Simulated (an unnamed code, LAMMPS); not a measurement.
Σ41 (001) twist, annealed from start 1, in Si (diamond structure)

Cell 24.77 × 24.77 × 29.32 Å, Si880, 880 atoms. Prepared with modified Tersoff potential of Kumagai et al. (Si.tersoff.mod) run with LAMMPS: 40 ps at 1250 K, cooling over 40 ps and minimisation with the cell free along the normal, at the potential's lattice parameter; then scaled to the PBE one. 

These are PBE, support functions at accuracy medium on the grid of 420 eV (PAW; the unnamed code) values and carry that method's errors.

Basis: localised support functions (accuracy medium) on a full density matrix. k-points: zone centre alone; occupations: Fermi-Dirac, 0.020 eV; spin polarisation not allowed. Spin-orbit coupling is left out.

Geometry partly relaxed: the largest remaining force component is 0.208 eV/Å.

```
Item                                                                                                                                      Value
--------------------------------------------------------------------------------------  -------------------------------------------------------
energy over the perfect crystal(s), per atom                                                                                      0.106 eV/atom
boundary energy (mean of two; the reference samples k-space alike but not identically)                                                1.22 J/m²
electronic character of the cell                                                                               no gap resolved at this smearing
coordination (neighbours within 2.819 Å)                                                              0.5 % 3-fold, 96.4 % 4-fold, 3.2 % 5-fold
Si-Si bonds, mean ± spread                                                                                                      2.379 ± 0.050 Å
bond angles, mean ± spread                                                                                                        109.0° ± 9.3°
pressure                                                                                                                              -0.08 GPa
cost of the final run                                                                   very roughly 50 core-minutes, 14 SCF iterations, 19 GiB
```
